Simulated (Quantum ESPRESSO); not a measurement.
Input and output of a self-consistent single point for a (001) slab of Mo2Rh (cut from a parent of space group no. 69; 6 atoms in the cell) (Quantum ESPRESSO).

Method of the run: PBEsol, GBRV 1.5 ultrasoft (PBESOL) pseudopotentials (plane waves; Quantum ESPRESSO).

The change in words: vacuum of 20.1 angstrom (first run: 14 Å); assume_isolated: default → 2D. Reference geometry:
```
Mo2Rh
1.0
    2.71443     0.00000     0.00000
   -2.85316     2.71089     0.00000
    0.00000     0.00000    24.13751
Mo Rh
4 2
Direct
  0.00000   0.00000   0.29001
  0.00000   0.50000   0.71000
  0.00000   0.50000   0.54646
  0.00000   0.00000   0.45354
  0.00000   0.00000   0.62823
  0.00000   0.50000   0.37177
```

Reference input (self-consistent single point, DFT, PBEsol, plane waves, GBRV 1.5 ultrasoft (PBESOL) pseudopotentials): ecutwfc = 40 Ry; ecutrho = 320 Ry; occupations = smearing; smearing = gauss; degauss = 0.0073499 Ry; mixing_mode = local-TF; potentials = {Mo: mo_pbesol_v1.uspp.F.UPF, Rh: rh_pbesol_v1.4.uspp.F.UPF}; K_POINTS = automatic 8 8 1 0 0 0; conv_thr = 1e-10 Ry; mixing_beta = 0.2. This run's input differs from it in these lines:

```diff
@@ -18,2 +18,3 @@
   degauss = 0.0073499
+  assume_isolated = '2D'
 /
@@ -28,8 +29,8 @@
 ATOMIC_POSITIONS {crystal}
-Mo    0.0000000000    0.0000000000    0.2900050000
-Mo    0.0000000000    0.5000000000    0.7099950000
-Mo    0.0000000000    0.5000000000    0.5464590000
-Mo    0.0000000000    1.0000000000    0.4535410000
-Rh    0.0000000000    0.0000000000    0.6282280000
-Rh    0.0000000000    0.5000000000    0.3717720000
+Mo    0.0000000000    0.0000000000   -0.1674240000
+Mo    1.0000000000    0.5000000000    0.1674240000
+Mo    1.0000000000    0.5000000000    0.0370390000
+Mo    1.0000000000    0.0000000000   -0.0370420000
+Rh    0.0000000000    0.0000000000    0.1022310000
+Rh    1.0000000000    0.5000000000   -0.1022350000
 K_POINTS {automatic}
@@ -39,3 +40,3 @@
   -1.0511061441     0.9986931682     0.0000000000
-   0.0000000000     0.0000000000     8.8922853623
+   0.0000000000     0.0000000000    11.1533531340
```

Log, with long lists cut:

```
     Self-consistent Calculation

     iteration #  1     ecut=    40.00 Ry     beta= 0.20

     negative rho (up, down):  1.074E-01 0.000E+00

     total energy              =    -899.83606448 Ry
     estimated scf accuracy    <       5.13780547 Ry

     iteration #  2     ecut=    40.00 Ry     beta= 0.20

     negative rho (up, down):  1.104E-01 0.000E+00

     total energy              =    -899.33493953 Ry
     estimated scf accuracy    <       3.70563883 Ry

     iteration #  3     ecut=    40.00 Ry     beta= 0.20

     negative rho (up, down):  1.112E-01 0.000E+00

     total energy              =    -899.47600729 Ry
     estimated scf accuracy    <       0.53716014 Ry

   [... 62 blocks of this kind left out ...]

     iteration # 66     ecut=    40.00 Ry     beta= 0.20

     negative rho (up, down):  1.159E-01 0.000E+00

     total energy              =    -899.44383543 Ry
     estimated scf accuracy    <          1.1E-10 Ry

     iteration # 67     ecut=    40.00 Ry     beta= 0.20

     negative rho (up, down):  1.159E-01 0.000E+00
     End of self-consistent calculation

     the Fermi energy is    -4.7716 ev

!    total energy              =    -899.44383514 Ry
     estimated scf accuracy    <          3.3E-11 Ry
     smearing contrib. (-TS)   =      -0.00291803 Ry
     internal energy E=F+TS    =    -899.44091712 Ry

     convergence has been achieved in  67 iterations

     negative rho (up, down):  1.159E-01 0.000E+00

     Forces acting on atoms (cartesian axes, Ry/au):

     atom    1 type  1   force =     0.00000000    0.00000000    0.01947077
     atom    2 type  1   force =     0.00000000    0.00000000   -0.01947077
     atom    3 type  1   force =     0.00000000    0.00000000    0.01226721
     atom    4 type  1   force =     0.00000000    0.00000000   -0.01226721
     atom    5 type  2   force =     0.00000000    0.00000000   -0.00338120
   [... lines left out ...]
     Total force =     0.032895     Total SCF correction =     0.000041
   [... lines left out ...]

     negative rho (up, down):  1.159E-01 0.000E+00
          total   stress  (Ry/bohr**3)                   (kbar)     P=      -56.71
  -0.00045985   0.00001164   0.00000000          -67.65        1.71        0.00
   0.00001164  -0.00045866   0.00000000            1.71      -67.47        0.00
   0.00000000   0.00000000  -0.00023810            0.00        0.00      -35.03

   JOB DONE.
```

The run converged in 67 iterations. Against the reference run the free energy goes up by 2.2 meV/atom and the largest force goes from 0.464 to 0.501 eV/Å. The full log also holds: “c_bands:  1 eigenvalues not converged”.

The starting cell comes from a database of computed structures (which also holds hypothetical and non-ambient phases and stackings), without a prior relaxation at this level. The slab is cut from that crystal, and its faces are unrelaxed. Its lattice was rescaled by up to half a per cent. Spin polarisation is off.

Cost on one core of a shared machine: roughly 30 min.
